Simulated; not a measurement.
Related cells compared by their work function (top / bottom face where they differ).

Cell A: a slab of Zr (hcp, P6₃/mmc) cut along (0001), 40 atoms, hexagonal cell of 9.69 Å (81.3 Å²), symmetry P3 within 0.02 Å, 11.1 Å thick under 16 Å of vacuum, in-plane vectors held at the crystal's; planes from bottom to top: Zr9 × 4 | Sn | H3; added, foreign or displaced atoms, above the top plane: SnH3 bound through Sn to 1 Zr at 3.01 Å; spin state with PBE: run without spin, k-point mesh 5×5×1.
```
CELL_PARAMETERS angstrom
      9.69183     0.00000     0.00000
      4.84591     8.39337     0.00000
      0.00000     0.00000    27.03142
ATOMIC_POSITIONS crystal
  Zr 0.89059 0.21691 0.29945
  Zr 0.22510 0.22564 0.29931
  Zr 0.54926 0.22510 0.29931
  Zr 0.88497 0.55848 0.29884
  Zr 0.22564 0.54926 0.29931
  Zr 0.55848 0.55655 0.29884
  Zr 0.89250 0.89059 0.29945
  Zr 0.21691 0.89250 0.29945
  Zr 0.55655 0.88497 0.29884
  Zr 0.00000 0.00000 0.39262
  Zr 0.33372 0.00072 0.38819
  Zr 0.66699 0.99874 0.38766
  Zr 0.99874 0.33427 0.38766
  Zr 0.33333 0.33333 0.39379
  Zr 0.66556 0.33372 0.38819
  Zr 0.00072 0.66556 0.38819
  Zr 0.33427 0.66699 0.38766
  Zr 0.66667 0.66667 0.39156
  Zr 0.87847 0.23798 0.48907
  Zr 0.21051 0.21168 0.48637
  Zr 0.57782 0.21051 0.48637
  Zr 0.90480 0.54975 0.48926
  Zr 0.21168 0.57782 0.48637
  Zr 0.54975 0.54545 0.48926
  Zr 0.88354 0.87847 0.48907
  Zr 0.23798 0.88354 0.48907
  Zr 0.54545 0.90480 0.48926
  Zr 0.00000 0.00000 0.57383
  Zr 0.33123 0.00834 0.58473
  Zr 0.66782 0.00052 0.58127
  Zr 0.00052 0.33167 0.58127
  Zr 0.33333 0.33333 0.56736
  Zr 0.66043 0.33123 0.58473
  Zr 0.00834 0.66043 0.58473
  Zr 0.33167 0.66782 0.58127
  Zr 0.66667 0.66667 0.57372
  Sn 0.33333 0.33333 0.67860
  H  0.50062 0.32174 0.70774
  H  0.17763 0.50062 0.70774
  H  0.32174 0.17763 0.70774
```

Cell B: a slab of Zr (hcp, P6₃/mmc) cut along (0001), 40 atoms, hexagonal cell of 9.69 Å (81.3 Å²), symmetry P3 within 0.02 Å, 10.8 Å thick under 16 Å of vacuum, in-plane vectors held at the crystal's; planes from bottom to top: Zr9 × 4 | Sn | H3; added, foreign or displaced atoms, above the top plane: SnH3 bound through Sn to 3 Zr at 3.16 Å; spin state with PBE: run without spin, k-point mesh 5×5×1.
```
CELL_PARAMETERS angstrom
      9.69183     0.00000     0.00000
      4.84591     8.39337     0.00000
      0.00000     0.00000    26.73024
ATOMIC_POSITIONS crystal
  Zr 0.88787 0.22279 0.30171
  Zr 0.22279 0.22268 0.30171
  Zr 0.55657 0.22138 0.30264
  Zr 0.88767 0.55698 0.30176
  Zr 0.22138 0.55538 0.30264
  Zr 0.55538 0.55657 0.30264
  Zr 0.88868 0.88767 0.30176
  Zr 0.22268 0.88787 0.30171
  Zr 0.55698 0.88868 0.30176
  Zr 0.99921 0.99985 0.39234
  Zr 0.33427 0.99921 0.39234
  Zr 0.66739 0.99946 0.39391
  Zr 0.99985 0.33427 0.39234
  Zr 0.33430 0.33276 0.39367
  Zr 0.66627 0.33430 0.39367
  Zr 0.99946 0.66648 0.39391
  Zr 0.33276 0.66627 0.39367
  Zr 0.66648 0.66739 0.39391
  Zr 0.89002 0.22168 0.49212
  Zr 0.22168 0.22164 0.49212
  Zr 0.55649 0.22221 0.49538
  Zr 0.88815 0.55523 0.49398
  Zr 0.22221 0.55463 0.49538
  Zr 0.55463 0.55649 0.49538
  Zr 0.88995 0.88815 0.49398
  Zr 0.22164 0.89002 0.49212
  Zr 0.55523 0.88995 0.49398
  Zr 0.00045 0.00150 0.58416
  Zr 0.33139 0.00045 0.58416
  Zr 0.66821 0.99827 0.58633
  Zr 0.00150 0.33139 0.58416
  Zr 0.33158 0.32913 0.58613
  Zr 0.67262 0.33158 0.58613
  Zr 0.99827 0.66685 0.58633
  Zr 0.32913 0.67262 0.58613
  Zr 0.66685 0.66821 0.58633
  Sn 0.44444 0.44444 0.68024
  H  0.63542 0.35059 0.70634
  H  0.34732 0.63542 0.70634
  H  0.35059 0.34732 0.70634
```

All numbers come from an electronic-structure code, plane waves with PAW, the program's default PAW set, cutoff 420 eV, 500 eV for r2SCAN. The structures are at rest with PBE, within the held lattices; other levels are single points on them. Neutral cells; Fermi-Dirac smearing of at most 0.10 eV in the solids, energies taken to zero width. The lattices are those relaxed with PBE, so at other levels the solids can be strained, which adds to the spread. Larger cells are relaxed on a coarser mesh till forces fall under 0.03 eV/Å, which some starts already meet. Cells are local rest points, mostly with their start's symmetry. Spin-orbit coupling is left out. No correction for cell size. A dispersion term ran beside these levels; it doesn't touch the electrons. Vacuum level less Fermi level; the slabs are metallic.

Task: What does r2SCAN give for the work function (top / bottom face where they differ) of each cell (eV)?

Result: 
```tsv
system	r2SCAN
A	4.61 / 4.24
B	4.42 / 4.24
```

With r2SCAN the top face's value of A exceeds that of B by 0.19 eV.

Task: Does the picture change with the functional?

Result: 
```csv
cell,PBE
A,4.54 / 4.16
B,4.37 / 4.16
```

With PBE the top face's value of A exceeds that of B by 0.17 eV.
